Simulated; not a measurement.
Start of a relaxation of a free triangular strip chain of Mg atoms:

```yaml
crystal:
  lattice:
    - [14.00000, 0.00000, 0.00000]
    - [0.00000, 11.00000, 0.00000]
    - [0.00000, 0.00000, 3.24000]
  atoms:
    - { symbol: Mg, position: [0.40357, 0.50000, 0.00000] }
    - { symbol: Mg, position: [0.59643, 0.50000, 0.50000] }
```

These are PBE (plane waves to 420 eV, PAW) values and carry that method's errors. Mesh 1×1×94. No spin polarisation, so a magnetic state wasn't tested. It repeats along c; a and b span vacuum. A hypothetical model. Fermi–Dirac width 0.02 eV. Atoms and the period are free.

**Question.** What does it relax into, and how much energy is released?

**Answer.** The free energy falls by 0.060 eV a period.

```yaml
crystal:
  lattice:
    - [14.00000, 0.00000, 0.00000]
    - [0.00000, 11.00000, 0.00000]
    - [0.00000, 0.00000, 3.02164]
  atoms:
    - { symbol: Mg, position: [0.40385, 0.50000, 0.00000] }
    - { symbol: Mg, position: [0.59615, 0.50000, 0.50000] }
```
